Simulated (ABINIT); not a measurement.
Worked example: self-consistent single point of InP (R3m, 2 atoms in the cell) in ABINIT.

Computed with LDA (PW92), norm-conserving pseudopotentials (PseudoDojo nc-sr-04 LDA standard) (plane waves; ABINIT).

The change in words: lattice scaled by 0.98. Reference geometry:
```
InP
1.0
    0.00000     2.92619     2.92619
    2.92619     0.00000     2.92619
    2.92619     2.92619     0.00000
In P
1 1
Direct
  0.00493   0.00493   0.00493
  0.25000   0.25000   0.25000
```

Reference input (self-consistent single point, DFT, LDA (PW92), plane waves, norm-conserving pseudopotentials (PseudoDojo nc-sr-04 LDA standard)): pseudos = [In.upf, P.upf]; ecut = 70 Ry; occopt = 3; tsmear = 0.00073499 Ha; ngkpt = 4 4 4; nshiftk = 1; shiftk = 0 0 0; potentials = PseudoDojo nc-sr-04 LDA standard; nband = 14; kptopt = 1; nstep = 100; toldfe = 1e-09 Ha. This run's input differs from it in these lines:

```diff
@@ -3,6 +3,6 @@
 pseudos "In.upf, P.upf"
-acell 4.1382646551 4.1382646551 4.1382646551 Angstrom
+acell 4.0554992206 4.0554992206 4.0554992206 Angstrom
 rprim
          0.0000000000    0.7071067812    0.7071067812
-         0.7071067812   -0.0000000000    0.7071067812
+         0.7071067812    0.0000000000    0.7071067812
          0.7071067812    0.7071067812   -0.0000000000
@@ -13,4 +13,4 @@
 xcart
-         0.0545560906    0.0545560906    0.0545560906
-         2.7648535686    2.7648535686    2.7648535686
+         0.0534649669    0.0534649669    0.0534649669
+         2.7095564028    2.7095564028    2.7095564028
 ecut 70 Ry
```

Output, abridged:

```
--- !BeginCycle
solver: {iscf: 7, nstep: 100, nline: 4, wfoptalg: 0, }
tolerances: {toldfe: 1.00E-09, }
...

     iter   Etot(hartree)      deltaE(h)  residm     vres2
 ETOT  1  -72.877841356239    -7.288E+01 4.787E-01 1.831E+02
 ETOT  2  -73.211843724917    -3.340E-01 9.972E-03 1.365E+01
 ETOT  3  -73.213353113451    -1.509E-03 3.646E-03 8.367E-02
 ETOT  4  -73.213359527917    -6.414E-06 1.024E-03 6.506E-03
 ETOT  5  -73.213360473307    -9.454E-07 1.473E-03 6.641E-04
 ETOT  6  -73.213360540705    -6.740E-08 4.656E-03 7.087E-05
 ETOT  7  -73.213360545193    -4.488E-09 9.921E-03 3.615E-06
 ETOT  8  -73.213360545626    -4.336E-10 2.493E-03 2.390E-07
 ETOT  9  -73.213360545665    -3.880E-11 1.758E-03 3.768E-09
 At SCF step    9, etot is converged :
  for the second time, diff in etot=  3.880E-11 < toldfe=  1.000E-09

 Cartesian components of stress tensor (hartree/bohr^3)
  sigma(1 1)= -1.33245221E-04  sigma(3 2)= -3.56847638E-05
  sigma(2 2)= -1.33245221E-04  sigma(3 1)= -3.56847638E-05
  sigma(3 3)= -1.33245221E-04  sigma(2 1)= -3.56847638E-05

 ----iterations are completed or convergence reached----

 reduced coordinates (array xred) for    2 atoms
       0.004932999975      0.004932999975      0.004932999975
       0.249999998907      0.249999998907      0.249999998907
 cartesian forces (eV/Angstrom) at end:
    1     -0.29240452231706    -0.29240452231706    -0.29240452231706
    2      0.29240452231706     0.29240452231706     0.29240452231706
 frms,max,avg= 2.9240452E-01 2.9240452E-01   1.522E-06  1.522E-06  1.522E-06 e/A
   [... lines left out ...]
 Fermi (or HOMO) energy (hartree) =   0.20149   Average Vxc (hartree)=  -0.36933
   [... lines left out ...]
total_energy        : -7.32133605456651E+01
total_energy_eV     : -1.99223685748867E+03
band_energy         : -3.37279708094281E+00
...

-Cartesian components of stress tensor (GPa)         [Pressure=  3.9202E+00 GPa]
- sigma(1 1)= -3.92020909E+00  sigma(3 2)= -1.04988182E+00
- sigma(2 2)= -3.92020909E+00  sigma(3 1)= -1.04988182E+00
- sigma(3 3)= -3.92020909E+00  sigma(2 1)= -1.04988182E+00

 Calculation completed.
```

The run converged in 9 iterations. Against the reference run the free energy rises by 13.2 meV/atom, the pressure goes from -0.81 to 3.92 GPa, the largest force goes from 0.441 to 0.506 eV/Å and the gap on the mesh goes from 0.435 to 0.768 eV.

The starting cell has typed, rounded lattice constants, without a prior relaxation at this level. Its lattice was rescaled by up to half a per cent. One atom was moved a little off its site on purpose. For this run, on top of that: lattice scaled by 0.98. With a pressure of about 4 GPa the cell is away from its equilibrium volume at this level.

Cost on one core of a shared machine: roughly 40 s.
